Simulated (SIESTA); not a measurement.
Band structure of W₂C (P-3m1, 3 atoms in the cell).

```
W2C
1.0
    3.09829     0.00000     0.00000
   -1.54915     2.68320     0.00000
    0.00000     0.00000     4.72147
W C
2 1
Direct
  0.33333   0.66667   0.74633
  0.66667   0.33333   0.25367
  0.00000   0.00000   0.00000
```

Method of the run: GGA PBE, numerical atomic orbitals DZP, PseudoDojo PBE standard norm-conserving potentials (rewritten from UPF to PSML) (SIESTA 5.4.2).

Settings: XC.functional = GGA; XC.authors = PBE; potentials = PseudoDojo PBE standard; PAO.BasisSize = DZP; PAO.EnergyShift = 0.01 Ry; MeshCutoff = 400 Ry; kgrid.MonkhorstPack = 12 12 7; OccupationFunction = FD; ElectronicTemperature = 0.1 eV; MaxSCFIterations = 150; SCF.Mixer.Method = Pulay; SCF.Mixer.Weight = 0.25; SCF.Mixer.History = 6; SCF.DM.Tolerance = 1.0E-05.

The starting cell comes from a database of computed structures (which also holds hypothetical and non-ambient phases and stackings), without a prior relaxation at this level. Its lattice was rescaled by a random factor within 2.5 % of one. Spin-orbit coupling is off. Spin polarisation is off. Values carry the incompleteness of an atom-centred basis.

Levels in eV from the Fermi level, bands 13 to 18:
```csv
point,13,14,15,16,17,18
Γ,-3.85,-1.46,-1.35,-1.35,-1.10,-1.10
M,-5.29,-3.33,-1.68,1.35,2.22,2.38
K,-4.12,-3.46,-3.46,1.06,1.06,2.08
A,-3.16,-2.70,-2.28,-2.28,0.91,0.91
L,-4.02,-2.58,-2.36,-0.49,0.38,1.85
H,-2.92,-2.70,-2.70,-0.45,0.48,0.48
```

Bands cross the Fermi level along this path, so the cell is metallic at this level.

Higher empty bands are left out: an atom-centred basis made for the valence describes them poorly.
